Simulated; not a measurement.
The parent structure is Li in the bcc (W type) structure (space group Im-3m, No. 229; a = 3.4352 Å).

(Cell as relaxed with PBE.)

Levels (PAW): PBE (420 eV, no SOC); r2SCAN (500 eV, no spin-orbit coupling).

Each level relaxes its own structure.

| base | PBE | r2SCAN |
|---|---|---|
| volume per atom | 20.27 Å³ | 21.03 Å³ |
| lattice parameter a | 343.5 pm | 347.7 pm |
| band gap | zero | zero |

The change: K replaces 25.0 % of the Li, ordered in a cell of 4 atoms (starting symmetry P2/m) and fully relaxed.

```csv
quantity,PBE,r2SCAN
volume per atom,31.70 Å³,(withheld)
space group,Pmmm (No. 47),(withheld)
mixing energy (to 0.01 eV only: unlike meshes or grids),+0.10 eV/atom,(withheld)
```

**Question.** What does r2SCAN give?

**Answer.** 
- volume per atom, r2SCAN: 32.70 Å³
- space group, r2SCAN: Pmmm (No. 47)
- mixing energy (to 0.01 eV only: unlike meshes or grids), r2SCAN: +0.10 eV/atom

PBE's volume per atom lies 1.00 Å³ below r2SCAN's (3.0 %); the two agree on the space group and mixing energy. Neither level is exact; r2SCAN is the comparison here, not a measurement.

Each cell is one ordered arrangement of few atoms, which overstates ordering effects compared with a random alloy. Whether these cells are dynamically stable was not tested. Under x(K) = 0.25, 4 atoms, P2/m and x(K) = 0.25, 4 atoms, P2/m the cell changed shape so far that it is another structure.
